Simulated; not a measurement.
Seebeck coefficient (μV/K, mean over directions) of p-type Mg$_{2}$Ge (Fm-3m) against carrier density, r2SCAN with spin-orbit coupling, rigid bands run with an electronic-structure code. Computed gap 0.38 eV; densities at which minority carriers matter at this gap, or further valleys turn the trend, are left out. Conductivity mass 0.45 mₑ (harmonic mean over directions), N_v = 2.0e19 cm⁻³ at 300 K.

```
hole density  300 K
------------  -----
1e18 cm⁻³       ___
3e18 cm⁻³       409
1e19 cm⁻³       ___
3e19 cm⁻³       226
1e20 cm⁻³       148
3e20 cm⁻³        90
1e21 cm⁻³       ___
```

Problem. What belongs in the gaps?

Solution. 
- 1e18 cm⁻³, 300 K: 502
- 1e19 cm⁻³, 300 K: 310
- 1e21 cm⁻³, 300 K: 46

Rigid bands with a gap fixed in temperature, one relaxation time for all states, no polarons or phonon drag, and whether or not such doping can be reached.
